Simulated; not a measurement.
## TiB2, response to strain

Start from TiB2 (space group P6/mmm, No. 191; a = 3.032 Å, c = 3.224 Å). Axes: x lies along a and z along c of the hexagonal cell.

Strains are applied to the cell and any free atomic positions relax; under biaxial strain the out-of-plane vector relaxes too; under stress the whole cell relaxes.

Level of theory: PBE (plane waves to 420 eV, PAW, scalar-relativistic without spin-orbit coupling).

Notes on the quantities. pressure: mean of the normal stresses, compression positive.

```json
[
 {"case": "base", "volume per atom": "8.56 Å³", "pressure": "0.0 GPa"},
 {"case": "biaxial strain −2.21 %, plane normal [001], relaxed out of plane", "volume per atom": "(withheld)", "pressure": "10.8 GPa"},
 {"case": "biaxial strain −0.84 %, plane normal [001], relaxed out of plane", "volume per atom": "8.45 Å³", "pressure": "3.9 GPa"},
 {"case": "biaxial strain +0.84 %, plane normal [001], relaxed out of plane", "volume per atom": "8.67 Å³", "pressure": "-3.6 GPa"},
 {"case": "biaxial strain +2.07 %, plane normal [001], relaxed out of plane", "volume per atom": "(withheld)", "pressure": "-8.5 GPa"},
 {"case": "biaxial strain +3.86 %, plane normal [001], relaxed out of plane", "volume per atom": "9.08 Å³", "pressure": "(withheld)"},
 {"case": "uniaxial strain ε_yy = +2.41 %", "volume per atom": "8.76 Å³", "pressure": "-6.1 GPa"},
 {"case": "tensor shear ε_yz = +0.79 %", "volume per atom": "8.56 Å³", "pressure": "0.1 GPa"},
 {"case": "tensor shear ε_yz = −0.99 %", "volume per atom": "8.56 Å³", "pressure": "0.1 GPa"},
 {"case": "uniaxial stress, 0.5 GPa compression along z", "volume per atom": "8.55 Å³", "pressure": "–"}
]
```

**Question.** Complete the table.

**Answer.** 
- biaxial strain −2.21 %, plane normal [001], relaxed out of plane, volume per atom: 8.26 Å³
- biaxial strain +2.07 %, plane normal [001], relaxed out of plane, volume per atom: 8.83 Å³
- biaxial strain +3.86 %, plane normal [001], relaxed out of plane, pressure: -14.9 GPa

Without a gap, meshes like the base's 18×18×14 leave anisotropic stresses uncertain by several tenths of a GPa, and small strain energies with them. Beyond what the load breaks, stability against distortions was not tested. All final runs are without spin polarisation.

The program is a code for electronic structure.
